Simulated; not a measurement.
The parent structure is LiF in the rock salt structure (space group Fm-3m, No. 225; a = 4.0077 Å).

Levels (PAW): PBEsol (420 eV, scalar-relativistic without spin-orbit coupling); HSE06 (420 eV, no spin-orbit coupling).

Its gap is 9.05 eV with PBEsol and 11.54 eV with HSE06.

Perturbation: a fraction x = 0.75 of the Li sites is given to Na, ordered in a cell of 8 atoms (starting symmetry Pm-3m) and fully relaxed.

With PBEsol the gap becomes 6.55 eV.

Question: If the HSE06 correction stayed the same, what would the HSE06 gap be, and what does the HSE06 run give?

Answer: A rigid correction of +2.49 eV gives 9.04 eV. The HSE06 run gives 8.87 eV, so the correction itself changes by -0.17 eV.

Single points use the geometry relaxed with PBEsol. Each cell is one ordered arrangement of few atoms, which overstates ordering effects compared with a random alloy. Whether these cells are dynamically stable was not tested.
